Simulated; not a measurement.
An input (PBE, PAW, cutoff 420 eV, scalar-relativistic without spin-orbit coupling):

Input:
```yaml
crystal:
  lattice:
    - [0, 2.8665028451, 2.8665028451]
    - [2.8665028451, 0, 2.8665028451]
    - [2.8665028451, 2.8665028451, 0]
  atoms:
    - { symbol: Se, position: [0.75, 0.75, 0.75] }
    - { symbol: Zn, position: [0, 0, 0] }
basis: { ecutwfc: 420, ecutrho_ratio: 4, xc_grid: 2, fft_grid_basis: typed }
kpoints: { mp_grid: { grid: [23, 23, 23] } }
hamiltonian:
  xc: pbe
  dispersion: none
  pseudopotentials: { kind: paw }
total_charge: -0.235536
scf: { occupations: { method: fermi_dirac, width: 0.0259 }, convergence: { dr2_threshold: 0.0000000002 } }
relax: { f_tol: 0.005, max_steps: 30 }
output: { forces: true, stress: true }
checkpoint: { write: state.ck, write_every: 1000 }
```

Problem. Which set-up lines will the program print for symmetry, k-points, plane waves at Γ and bands?

Solution. Space group F-43m (ITA 216) with 24 operations, k-points 364 of 12167, 941 plane waves at Γ, 19 bands.

Carriers are added with a uniform compensating background; total energy and stress of such cells depend on the potential's zero and are not compared. Each relaxation kept the symmetry of its starting cell; stability was not tested.
